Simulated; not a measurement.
(BeTe)4/(MgS)5 zinc blende (111) superlattice on Si (MgS held in this type, which need not be the stable form), space group P3m1.

```
CELL_PARAMETERS angstrom
      3.86787     0.00000     0.00000
     -1.93394     3.34968     0.00000
      0.00000     0.00000    30.38681
ATOMIC_POSITIONS crystal
  Be 0.00000 0.00000 0.99625
  Te 0.00000 0.00000 0.07659
  Be 0.33333 0.66667 0.10530
  Te 0.33333 0.66667 0.18545
  Be 0.66667 0.33333 0.21421
  Te 0.66667 0.33333 0.29438
  Be 0.00000 0.00000 0.32276
  Te 0.00000 0.00000 0.40242
  Mg 0.33333 0.66667 0.44958
  S  0.33333 0.66667 0.53023
  Mg 0.66667 0.33333 0.56089
  S  0.66667 0.33333 0.64163
  Mg 0.00000 0.00000 0.67238
  S  0.00000 0.00000 0.75312
  Mg 0.33333 0.66667 0.78386
  S  0.33333 0.66667 0.86460
  Mg 0.66667 0.33333 0.89534
  S  0.66667 0.33333 0.97672
```

All values below come from PBE (plane waves to 420 eV, PAW). No spin–orbit coupling; with elements this heavy it can move edges by tenths of an eV. Its k-point mesh 9×9×1, Fermi–Dirac width 0.01 eV.

Problem. List the levels next to the gap at Γ of this cell's own (folded) zone, from the top of the valence band (the table ends after a fixed count of bands, which can cut a degenerate set).

Solution. 
| band | E − E_v (eV) |
|---|---|
| v4 | -1.018 |
| v3 | -1.018 |
| v2 | 0.000 |
| v1 | 0.000 |
| c1 | 0.479 |
| c2 | 0.899 |
| c3 | 1.367 |
| c4 | 2.020 |
